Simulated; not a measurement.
SiC (zinc blende, 3C), cut as [111] wire, round, centred on atom, 0.50 nm across, its surface bonds capped with hydrogen (Si7C7H18 per period); geometry relaxed with PBE. The relaxation kept the symmetry of its start, so a lower minimum of less symmetry isn't excluded. The period along the axis is held at the bulk value. With PBE the gap on the k-mesh of the run is 4.85 eV. k-points: Γ-centred 1×1×4 mesh; occupations: Fermi-Dirac, 0.020 eV; spin polarisation not allowed. Scalar-relativistic, no spin-orbit coupling.

### Question
What gap does HSE06 run with an electronic-structure code give on the same geometry and mesh?

### Answer
5.96 eV, wider by 1.11 eV. The lowest empty level lies near the vacuum level and may be a loosely bound state.
